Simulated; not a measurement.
Base system: MgSe in the rock salt structure (space group Fm-3m, No. 225; a = 5.508 Å). Axes: x, y, z lie along the cube axes.

The values are results of PBE, PAW, 420 eV (scalar-relativistic without spin-orbit coupling), not measurements.

Strains are applied to the cell and any free atomic positions relax; under biaxial strain the out-of-plane vector relaxes too.

One change was made to it. Results:

The smallest direct gap drops by 0.115 eV (2.40 eV → 2.29 eV); the electron mass changes from 0.48 mₑ along k, 0.24 mₑ across (at X) to 0.46 mₑ along k, 0.24 mₑ across (at X); the band gap shrinks by 0.09 eV (1.77 eV → 1.68 eV).

Q: Name the change that was made.
A) biaxial strain +2.00 %, plane normal [001], relaxed out of plane
B) biaxial strain +1.50 %, plane normal [001], relaxed out of plane
C) biaxial strain −0.50 %, plane normal [001], relaxed out of plane
D) biaxial strain +1.00 %, plane normal [001], relaxed out of plane
E) biaxial strain −3.00 %, plane normal [001], relaxed out of plane

A: D, biaxial strain +1.00 %, plane normal [001], relaxed out of plane. For comparison, the electron mass in the other runs: biaxial strain +2.00 %, plane normal [001], relaxed out of plane gives 0.44 mₑ along k, 0.25 mₑ across (at X); biaxial strain −3.00 %, plane normal [001], relaxed out of plane gives 0.46 mₑ along k, 0.25 mₑ across (at X); biaxial strain −0.50 %, plane normal [001], relaxed out of plane gives 0.48 mₑ along k, 0.24 mₑ across (at X); biaxial strain +1.50 %, plane normal [001], relaxed out of plane gives 0.45 mₑ along k, 0.24 mₑ across (at X).

Effective masses come from finite differences of ±0.01 Å⁻¹. Along k means along the line from Γ to the band edge. Whether these cells are dynamically stable was not tested.
